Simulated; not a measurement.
## GeTe (model structure, started from the rocksalt type, Fm-3m, No. 225, 2 atoms in the cell): band gap by level of theory

No measured value is used here.

| level (code) | value (eV) | cell (Å³/atom) |
|---|---|---|
| PBE | 0.37 | 27.15 |
| PBEsol | 0.19 | 25.71 |
| PBE-D3(BJ) | 0.21 | 25.93 |
| r²SCAN | 0.18 | 26.61 |
| PBE0 | 0.95 | 26.61 |

Computed values are for a static lattice. Spin–orbit coupling is included only where a level's name says +SOC; with heavier elements it mostly lowers gaps and can invert bands.  PBE, PBEsol, PBE-D3(BJ), r²SCAN, PBE0: the gap is read on the k mesh or supercell of the run alone and can be too large. PBE-D3(BJ): a distance lies near a switch of the dispersion term, which can move the cell. Values are at the level's own relaxed cell; PBE0 at the r²SCAN cell. K meshes differ between the levels. The program's density-functional and Hartree–Fock values are scalar-relativistic unless marked +SOC, with PAW data made under PBE.

A model structure was made by putting elements into a prototype or built by hand; it is no filed structure, need not be a known phase, and can be a saddle point held by its symmetry.

The program is a first-principles code.
